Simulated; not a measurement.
**WS2: response to strain**

The parent structure is WS2 in the 2H-MoS2 type structure (space group P6_3/mmc, No. 194; a = 3.115 Å, c = 11.773 Å; layered, stacked along the Cartesian z axis). Axes: x lies along a and z along c of the hexagonal cell.

Strains are applied to the cell and any free atomic positions relax; under stress the whole cell relaxes.

Levels (PAW, earlier PAW set): PBEsol-D3(BJ) (420 eV, no SOC); r2SCAN (500 eV, no spin-orbit coupling); HSE06 (420 eV, no spin-orbit coupling); PBEsol+SOC (420 eV, noncollinear with spin-orbit coupling).

Band gaps by level, all at the geometries relaxed with PBEsol-D3(BJ):

| case | PBEsol-D3(BJ) | r2SCAN | HSE06 | PBEsol+SOC |
|---|---|---|---|---|
| base | 0.66 eV | 0.81 eV | 1.19 eV | 0.62 eV |
| uniaxial strain ε_yy = +0.93 % | 0.66 eV | 0.81 eV | 1.20 eV | 0.62 eV |
| uniaxial stress, 8 GPa tension along x | 0.66 eV | 0.81 eV | 1.20 eV | 0.62 eV |
| strain tensor (xx, yy, zz, yz, xz, xy) = (−1.23, −0.21, +0.67, +0.41, −0.79, +1.04) % | 0.69 eV | 0.85 eV | 1.24 eV | 0.65 eV |

Single points use the geometry relaxed with PBEsol-D3(BJ). HSE06 was sampled on its mesh, a few special points and the semilocal edge points, so its gap is an upper bound. In the last two rows the conduction band minimum was found only at a point of the coarse k-mesh (12×12×3 for PBEsol-D3(BJ)), whereas the unstrained minimum was located on a finer band path. Those gaps are therefore upper bounds at every level, and may be too high by as much as the changes from the base: compare the levels within a row, but don't read the size or sign of the gap's response from these two rows. Differences between runs with and without spin-orbit coupling are approximate. With W present, leaving out spin-orbit coupling can change the band edges. Beyond what the load breaks, stability against distortions was not tested.
